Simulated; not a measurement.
Surface: alpha-Al2O3(0001), fully hydroxylated, (sqrt3 x sqrt3)R30 cell, 3 oxygen layers, lowest OH layer fixed; cell 8.3 x 8.3 Å at 120°; about 4 Å thick over the host's atoms, 18 atoms held. The numbers are results of PBE-D3(BJ) (plane waves to 420 eV, PAW), not measurements. Sampling: 1x1x1 k points. The slab states were run without spin polarisation. Results hold for this slab, coverage and mesh. Energies are static: no zero-point or thermal part. Each state was relaxed from one prepared geometry.

End state of this step: TMA, bound to one O-H group, takes the H of a neighbouring group, which it binds too. Atoms near the product:

```csv
atom,x (Å),y (Å),z (Å)
O(0),0.731,1.315,6.163
O(3),3.015,0.101,6.612
O(5),-1.563,0.111,6.208
O(8),0.694,-1.310,6.245
Al(10),2.378,1.397,5.376
Al(12),-0.057,0.056,4.970
H(48),0.316,2.200,6.207
H(49),0.509,0.678,8.532
H(51),2.188,-0.433,6.671
H(53),-1.245,0.460,7.055
H(54),-1.663,-3.071,7.020
H(56),0.247,-1.179,7.096
Al(a0),-2.852,-4.852,7.725
C(a1),0.099,0.236,9.449
H(a2),-0.340,-0.753,9.256
H(a3),0.908,0.120,10.179
H(a4),-0.676,0.892,9.859
C(a5),-1.903,-3.483,8.859
H(a6),-0.827,-3.683,8.992
H(a7),-2.020,-2.402,8.677
H(a8),-2.358,-3.645,9.849
C(a9),-3.663,-6.215,8.907
H(a10),-4.759,-6.253,8.808
H(a11),-3.317,-7.235,8.694
H(a12),-3.451,-6.001,9.965
```

Task: What energy does it take to move CH4 into the gas, one a cell, with the surface relaxed behind it, and what are its closest contacts before it leaves?

Result: 0.25 eV. Its closest contacts to the rest of the cell: H(a2)...H(56) 2.28 Å, H(49)...H(53) 2.30 Å, H(49)...H(56) 2.36 Å.

Here TMA is trimethylaluminium monomer, Al(CH3)3.
